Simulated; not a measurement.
SrO under load (space group I4/mmm), PBE, rigid bands run with an electronic-structure code. Condition of this run: biaxial stress in (001) of -3.6 GPa (compression positive) (the target of the relaxation). Band gap 3.18 eV, N_c = 1.19e19 cm⁻³ and N_v = 9.41e19 cm⁻³ at 300 K, conductivity masses along x (a = (0.00, 2.61, 2.54) Å; b = (2.61, 0.00, 2.54) Å; c = (2.61, 2.61, 0.00) Å) of 0.417 mₑ (electrons) and 5.10 mₑ (holes). Take k_BT = 0.02585 eV.

Find the intrinsic carrier density and the intrinsic Fermi level.

n_i = √(N_c N_v) exp(−E_g/2k_BT) = 3.35e19 × exp(−61.50) = 6.5e-8 cm⁻³. The level lies (k_BT/2) ln(N_v/N_c) = 27 meV from mid-gap (positive towards the conduction band). Each 0.1 eV added to the gap lowers n_i by a factor of 6.9.

A film of it is 2 nm thick, with its normal along the direction named. Estimate the confinement energies in an infinite well.

ħ²π²/(2m t²) = 0.376 eV·nm²/(m/mₑ × t²) gives 225 meV for electrons and 18.4 meV for holes, so the gap would widen to about 3.42 eV. Finite barriers and nonparabolic bands lower this, and with several valleys or bands the heaviest mass along the normal sets the lowest level, not this average.

What thermal injection velocity √(2k_BT/πm) limits a ballistic channel along the direction named?

8.33e6 cm/s for electrons and 2.38e6 cm/s for holes, a ratio of √(m_h/m_e) = 3.50, for dilute carriers.

Rigid bands with the computed gap, which PBE underestimates, so the real n_i is lower by many orders of magnitude; masses take one relaxation time for all states. Spin-orbit coupling is left out; where it splits the top of the valence band, N_v and the p-type Seebeck coefficient come out somewhat high without it. Geometry: cell and atoms relaxed with PBEsol.
